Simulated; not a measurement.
The reference is FePt (space group P4/mmm, No. 123; a = 2.7301 Å, c = 3.7639 Å; ferromagnetic).

Method: PBE (PAW, no spin-orbit coupling).

For the base:

* **Magnetic state**: ferromagnetic
* **Shortest interatomic distance**: 2.696 Å

Perturbation: the moments start antiparallel in the pattern ↑↓ in a 4-atom cell (cell doubled with q = (0, 0, 1/2) in the reciprocal basis of the base), and the cell is relaxed again.

Starting cell:

```
FePt
1.0
   -2.73006     0.00000     0.00000
    0.00000    -2.73006     0.00000
    0.00000     0.00000     7.52780
Fe Pt
2 2
Direct
  0.50000   0.50000   0.25000
  0.50000   0.50000   0.75000
  0.00000   0.00000   0.00000
  0.00000   0.00000   0.50000
```

Signs of the starting moments, in the order of the atoms: + − 0 0.

Problem. Predict the new magnetic state.

Solution. The magnetic state changes from ferromagnetic to antiferromagnetic (moments cancel).

Problem. Predict the new shortest interatomic distance.

Solution. The shortest interatomic distance decreases by 0.017 Å (2.696 Å → 2.679 Å).

Other magnetic orders, which the real material may have, were not ruled out. Stability against distortions was not tested.
